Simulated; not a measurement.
**WSi2, response to strain**

Base system: WSi₂ (space group I4/mmm, No. 139; a = 3.229 Å, c = 7.870 Å; relaxed with 0.1 eV smearing). Axes: x, y, z lie along a, b, c of the conventional cell.

Strains are applied to the cell and any free atomic positions relax; under biaxial strain the out-of-plane vector relaxes too; under stress the whole cell relaxes.

Level of theory: Kohn–Sham DFT with the PBE functional, run with PAW and 420 eV plane waves, scalar-relativistic without spin-orbit coupling.

Notes on the quantities. energy relative to the base: free energy F.

```csv
change,shortest interatomic distance,energy relative to the base
base,260.5 pm,0 meV/atom
"biaxial strain −1.64 %, plane normal [001], relaxed out of plane",260.2 pm,+12 meV/atom
"biaxial strain +0.53 %, plane normal [001], relaxed out of plane",…,…
"uniaxial stress, 8 GPa compression along x",261.5 pm,+7.0 meV/atom
"uniaxial stress, 8 GPa tension along z",263.3 pm,+6.2 meV/atom
"uniaxial stress, 0.5 GPa compression along z",260.2 pm,0.0 meV/atom
```

### Question
Complete the table.

### Answer

- biaxial strain +0.53 %, plane normal [001], relaxed out of plane, shortest interatomic distance: 259.8 pm
- biaxial strain +0.53 %, plane normal [001], relaxed out of plane, energy relative to the base: +1.2 meV/atom

Stability under load was not tested beyond the relaxation. The final runs are not spin-polarised.
